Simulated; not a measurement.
The parent structure is ZnCu$_{2}$SnS$_{4}$ (space group I-4, No. 82; a = 5.374 Å, c = 10.754 Å). Axes: x, y, z lie along a, b, c of the conventional cell.

Now apply this change: uniaxial stress, 3 GPa tension along z; all other stress components relax to zero.

Levels (PAW, earlier PAW set): PBEsol (420 eV, no spin-orbit coupling); r2SCAN (500 eV, scalar-relativistic without spin-orbit coupling); HSE06 (420 eV, spin-orbit coupling left out); PBEsol+SOC (420 eV, noncollinear with spin-orbit coupling).

One geometry, relaxed with PBEsol, under each level:

```json
[
 {"level": "PBEsol", "band gap": "zero", "pressure": "-1.0 GPa"},
 {"level": "r2SCAN", "band gap": "0.37 eV", "pressure": "0.5 GPa"},
 {"level": "HSE06", "band gap": "(withheld)", "pressure": "–"},
 {"level": "PBEsol+SOC", "band gap": "zero", "pressure": "-1.0 GPa"}
]
```

Problem. Give the withheld HSE06 results.

Solution. 
- HSE06, band gap: 1.13 eV

Single points use the geometry relaxed with PBEsol. Their cutoffs differ, which shifts pressures a little. HSE06 gaps are upper bounds (no full band path). The spin-orbit shifts are approximate. Load acts through the strain it causes; cell and atoms are relaxed under it. Stability under load was not tested beyond the relaxation. The runs without spin-orbit coupling are not spin-polarised. Gaps under 0.05 eV, about the width of the smearing, are given as zero. A zero or small gap of ZnCu2SnS4 can be the functional's error rather than a property of the material.
